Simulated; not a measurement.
Bader charge (e) of the atoms of the slab's upper half, from the top down, for a constructed model of the (0001) surface of hcp Ru, a pseudomorphic layer of Cu in the host's stacking (bottom of the slab: a bare face, its two planes held).

The numbers are results of PBE (plane waves to 420 eV, PAW), not measurements.

Slab: 7 atoms, 13.2 Å thick at the start with caps and adatoms (thin: gaps and levels are the slab's own); k 16x16x1, smearing 0.1 eV, dipole-corrected; 2 atoms held, the rest relaxed; symmetry of the start imposed; no spin, no spin-orbit, no U. In PBE it is, or lies within 0.01 eV a 1x1 cell of, the lowest of the 2 structures of its composition computed so far; subsurface sites and larger cells were not tried.

| atom | depth (Å) | Bader charge (e) |
|---|---|---|
| Cu7 | 0.00 | 0.00 |
| Ru6 | 2.12 | -0.03 |
| Ru5 | 4.20 | 0.03 |
| Ru4 | 6.35 | -0.01 |
